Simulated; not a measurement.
Consider BaTe in the rock salt structure (space group Fm-3m, No. 225; a = 7.064 Å). Axes: x, y, z lie along the cube axes.

The values are results of PBE (PAW, no spin-orbit coupling), not measurements.

Strains are applied to the cell and any free atomic positions relax; under biaxial strain the out-of-plane vector relaxes too.

One change was made to it. Results:

```csv
quantity,base,after
energy relative to the base (free energy F),0 meV/atom,+0.8 meV/atom
smallest direct gap,2.01 eV,2.00 eV
"valence-band top at Γ (three highest levels, from the VBM)","0.00, 0.00, 0.00 eV","0.00, -0.05, -0.05 eV"
```

**Question.** Which of these changes matches the shifts?
A) biaxial strain +2.50 %, plane normal [111], relaxed out of plane
B) biaxial strain +2.08 %, plane normal [111], relaxed out of plane
C) biaxial strain −1.67 %, plane normal [111], relaxed out of plane
D) biaxial strain +0.83 %, plane normal [111], relaxed out of plane
E) biaxial strain −2.50 %, plane normal [111], relaxed out of plane

**Answer.** D, biaxial strain +0.83 %, plane normal [111], relaxed out of plane. For comparison, the energy relative to the base in the other runs: biaxial strain −2.50 %, plane normal [111], relaxed out of plane gives +7.9 meV/atom; biaxial strain +2.50 %, plane normal [111], relaxed out of plane gives +7.3 meV/atom; biaxial strain +2.08 %, plane normal [111], relaxed out of plane gives +5.1 meV/atom; biaxial strain −1.67 %, plane normal [111], relaxed out of plane gives +3.5 meV/atom.

With Te present, leaving out spin-orbit coupling can change the band edges. No phonon test of stability was made.
